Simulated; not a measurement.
# Response to strain in KI

The parent structure is KI in the rock salt structure (space group Fm-3m, No. 225; a = 7.006 Å). Axes: x, y, z lie along the cube axes.

Strains are applied to the cell and any free atomic positions relax; under biaxial strain the out-of-plane vector relaxes too.

The values are results of an electronic-structure code, PBEsol, PAW, cutoff 420 eV, no spin-orbit coupling, not measurements.

Candidates:
(a) biaxial strain −2.00 %, plane normal [001], relaxed out of plane
(b) biaxial strain +2.00 %, plane normal [001], relaxed out of plane
(c) biaxial strain +3.00 %, plane normal [001], relaxed out of plane
(d) biaxial strain −0.50 %, plane normal [001], relaxed out of plane
(e) biaxial strain +0.50 %, plane normal [001], relaxed out of plane

### Question
Order them by out-of-plane strain, highest first.

### Answer
(a) biaxial strain −2.00 %, plane normal [001], relaxed out of plane (+0.49 %), (d) biaxial strain −0.50 %, plane normal [001], relaxed out of plane (+0.14 %), (e) biaxial strain +0.50 %, plane normal [001], relaxed out of plane (-0.09 %), (b) biaxial strain +2.00 %, plane normal [001], relaxed out of plane (-0.45 %), (c) biaxial strain +3.00 %, plane normal [001], relaxed out of plane (-0.69 %)

Stability against distortions was not tested.
